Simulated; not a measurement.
Structure of liquid or glassy (it is in mid-quench) Si24C16N32 (periodic cell): The frame is taken from the quench, at a set temperature of 2247 K (mean kinetic temperature of the ramp that ends there 2602 K), run with the CHGNet potential and a short-range wall. N atoms were pushed apart under 1.9 Å during the dynamics, to hinder bonds among them. The volume is set by the preparation, not predicted. It is a model cell: composition and starting density were chosen by hand, and all elements were melted together. Levels lie close to the Fermi energy in this frame, and no moments were tried. The stretch lasted under a few ps.

```
C2N4Si3
1.0
    9.68857     0.00000     0.00000
    0.00000     9.68857     0.00000
    0.00000     0.00000     9.68857
Si C N
24 16 32
Cartesian
  3.29158   8.10349   3.83759
  1.96845   5.85664   5.38990
  9.51434   6.02444   7.17247
  4.26861   5.34519   2.27628
  7.90747   8.06088   8.94753
  2.24512   5.30558   9.34196
  0.45016   3.52411   8.20595
  2.02085   1.43014   7.41976
  6.95254   3.81446   7.49157
  7.87983   2.10065   4.87906
  8.23031   1.20451   7.79672
  2.35383   7.76788   6.98399
  6.94978   5.74278   1.01678
  2.90477   0.35404   2.03607
  0.51058   9.17362   8.51296
  8.46699   1.44794   0.90056
  4.38954   4.00896   6.12340
  6.64137   7.88750   2.08219
  0.69761   2.59252   0.91942
  6.88470   1.44769   2.61184
  1.84772   2.91240   4.08547
  8.69070   4.03027   2.91850
  5.31082   6.90512   8.64296
  5.19131   9.05477   6.79159
  3.24675   1.89292   1.70852
  7.71718   6.54920   3.49392
  7.61441   6.21909   4.77069
  4.40783   2.71390   1.80661
  5.03212   4.06587   9.18470
  1.81148   3.16761   6.86587
  0.28912   5.36452   4.58171
  2.71882   7.32110   0.21495
  7.72934   9.14053   4.06386
  0.52811   4.29848   3.76524
  4.25365   3.67606   3.11843
  6.29834   5.68775   5.11098
  3.60993   8.29720   0.37340
  0.53543   1.95216   3.03843
  5.21215   6.56023   5.01992
  4.35613   1.12227   6.84981
  5.31155   6.43721   1.47706
  8.95018   5.75202   5.30864
  3.91356   4.36737   9.61419
  2.48179   4.09315   6.09954
  7.59097   7.33210   0.83972
  7.77570   2.29387   6.67842
  3.58246   3.50759   4.28314
  8.49100   9.60786   0.27351
  2.25301   7.45776   5.25941
  4.05846   7.84355   7.38548
  7.97036   5.60304   2.61653
  6.24673   8.27284   8.14979
  8.95568   7.75563   7.80437
  0.24281   1.81436   8.62251
  1.24122   4.03722   9.60485
  8.08303   0.66618   4.49585
  1.47017   9.23188   6.95965
  8.57667   3.24095   1.04660
  2.08621   6.62890   0.97967
  0.07718   0.85266   2.52873
  5.97135   3.13687   8.70214
  7.33899   3.04834   3.44821
  5.44440   1.80906   2.08652
  2.15593   1.70019   0.96300
  4.76065   7.41065   4.26564
  6.75091   9.38692   3.24647
  3.24804   9.64694   3.61010
  8.64978   4.69257   7.81372
  6.44448   4.73856   6.13280
  4.44307   9.07266   0.54930
  4.63507   2.25905   6.95498
  1.66460   6.16928   7.20166
```

Level of theory: PBE, scalar-relativistic without spin-orbit coupling (plane waves to 420 eV, PAW). Sampling: the zone centre alone; Fermi-Dirac width 0.1 eV; no spin polarisation. One k-point is coarse where levels lie close to the Fermi energy, as here: forces can move by some tenths of an eV/Å on a denser mesh.

What static pressure (without the ions' kinetic part) does the frame have on this sampling and cutoff?

3.26 GPa

Give the forces on the atoms.


| atom | Fx | Fy | Fz |
|---|---|---|---|
| Si1 | -2.00 | -4.58 | 2.43 |
| Si2 | -0.89 | -3.70 | 1.28 |
| Si3 | -2.05 | 3.07 | -0.17 |
| Si4 | -1.13 | 1.01 | 0.22 |
| Si5 | -4.87 | 3.67 | 3.68 |
| Si6 | 2.31 | 1.74 | 1.35 |
| Si7 | -1.28 | 0.37 | -2.09 |
| Si8 | 0.24 | -1.94 | -0.31 |
| Si9 | 4.13 | 1.05 | -2.66 |
| Si10 | -0.91 | 6.41 | 2.79 |
| Si11 | 1.72 | -3.10 | 1.79 |
| Si12 | 2.42 | 1.18 | -0.55 |
| Si13 | -0.12 | -2.10 | -0.92 |
| Si14 | -0.48 | -4.59 | 0.69 |
| Si15 | -1.35 | -0.97 | -0.76 |
| Si16 | -2.61 | -1.13 | 2.51 |
| Si17 | -1.51 | -0.10 | -1.98 |
| Si18 | -1.04 | -0.11 | 4.07 |
| Si19 | 0.01 | 2.69 | -0.10 |
| Si20 | 2.45 | -0.40 | 0.41 |
| Si21 | -0.97 | 0.88 | -0.49 |
| Si22 | -1.88 | -2.39 | -3.43 |
| Si23 | -1.57 | 0.77 | -2.29 |
| Si24 | 0.84 | -1.76 | 1.80 |
| C25 | 1.80 | 5.52 | -1.89 |
| C26 | -2.90 | 2.42 | -6.25 |
| C27 | 1.02 | -2.00 | 3.73 |
| C28 | 1.95 | -2.79 | 5.03 |
| C29 | 2.14 | -3.21 | -1.83 |
| C30 | -1.33 | 1.50 | -0.14 |
| C31 | 4.01 | -0.49 | 1.84 |
| C32 | 2.32 | 1.88 | -5.00 |
| C33 | 1.38 | 1.69 | 1.20 |
| C34 | 0.78 | -0.38 | -0.25 |
| C35 | 0.56 | 1.14 | -2.29 |
| C36 | 3.58 | 0.43 | 3.78 |
| C37 | -3.47 | -1.34 | -0.12 |
| C38 | 0.25 | -2.64 | -1.95 |
| C39 | -0.57 | -2.11 | 0.01 |
| C40 | -1.95 | -3.07 | 0.93 |
| N41 | 2.24 | 0.51 | 1.70 |
| N42 | -2.94 | 2.70 | 1.93 |
| N43 | -0.13 | 1.08 | 0.00 |
| N44 | 0.48 | -1.35 | 1.66 |
| N45 | 0.98 | 0.61 | -2.96 |
| N46 | -1.76 | 3.73 | -2.54 |
| N47 | 2.42 | -0.75 | -1.10 |
| N48 | 0.07 | -2.19 | -3.14 |
| N49 | 1.74 | 1.83 | -3.09 |
| N50 | -1.12 | -0.26 | 0.03 |
| N51 | 1.10 | -1.14 | -0.86 |
| N52 | 2.06 | 0.43 | 0.83 |
| N53 | 4.49 | -3.06 | -1.83 |
| N54 | -0.32 | 0.41 | -0.65 |
| N55 | -0.63 | -0.40 | 0.70 |
| N56 | 1.09 | -6.49 | -0.20 |
| N57 | -0.50 | 2.98 | 2.25 |
| N58 | 2.69 | -0.27 | 0.61 |
| N59 | -3.44 | -5.81 | 3.59 |
| N60 | 0.99 | 3.09 | 0.57 |
| N61 | -2.95 | 4.06 | 1.88 |
| N62 | 1.29 | -0.91 | 3.15 |
| N63 | -4.99 | 3.25 | -2.65 |
| N64 | -0.32 | -1.28 | -0.88 |
| N65 | 0.81 | 0.48 | -0.49 |
| N66 | -2.03 | -2.09 | -3.81 |
| N67 | -0.54 | 2.79 | -0.93 |
| N68 | 1.44 | -1.87 | 0.92 |
| N69 | -3.11 | -1.81 | 0.23 |
| N70 | 3.91 | 4.43 | 1.37 |
| N71 | 0.76 | 5.27 | -2.12 |
| N72 | -2.78 | -0.50 | 1.75 |
(forces in eV/Å)
